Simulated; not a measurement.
CaS: energy against volume

CaS (rock salt, Fm-3m, 22.345 Å³/atom at rest, cube axes along x, y and z) under an equal strain ε along all three axes. PBEsol in a plane-wave DFT program (PAW, default set), 420 eV, 10×10×10 Γ-centred mesh, Fermi-Dirac smearing 0.05 eV; ions are relaxed within the symmetry of each cell.

Here V stands for volume and E for E less E0.

| volume (Å³/atom) | E less E0 (meV/atom) | pressure (GPa) |
|---|---|---|
| 20.393 | ? | ? |
| 21.031 | 16.44 | 4.23 |
| 21.354 | 9.09 | 3.06 |
| 21.681 | 3.97 | 1.97 |
| 22.011 | 0.97 | 0.95 |
| 22.345 | 0.00 | 0.00 |
| 22.682 | 0.96 | -0.90 |
| 23.022 | 3.77 | -1.73 |
| 23.365 | 8.33 | -2.51 |
| 23.712 | 14.57 | -3.24 |

**Question.** Using the third-order Birch-Murnaghan form, a cubic in V^(-2/3), estimate the missing E at V = 20.393 from the other rows, showing the fit.

**Answer.** With u = V^(-2/3) - 0.126, the rows have u = 0.005248, 0.003921, 0.002612, 0.001323, 0.000051, -0.001201, -0.002432, -0.003645, -0.004841. Least squares gives E = -0.001 - 72.7·u + 608640·u² + 398309·u³. Residuals (row less fit): 0.002, -0.005, 0.001, 0.001, 0.003, -0.004, 0.000, -0.001, 0.001; standard error 0.003 (degrees of freedom: 5). Its minimum lies at u = 0.000060, so V0 = (0.126060)^(-3/2) = 22.34. There d²E/du² = 1217000 and d³E/du³ = 2390000, so B0 = (4/9) × 22.34^(-7/3) × 1217000 × 0.160218 = 61.7 GPa (the last factor turns the table's units into GPa). At the withheld row, u = 0.007972, so E = -0.001 - 72.7 × 0.007972 + 608640 × 0.007972² + 398309 × 0.007972³ = 38.302 meV/atom. The calculation gives 38.24 meV/atom, 0.062 meV/atom below the prediction (0.2 % of the range of E in the table). The row lies outside the fitted rows, so this is an extrapolation. The fitted rows scatter only by rounding.

Other structures, which can take over under pressure, weren't tried. Rows are the converged runs of the series near zero and its far end; series whose fitted rows scatter by over a few per cent of the range, as at a crossing or softening among them, aren't shown in this form.
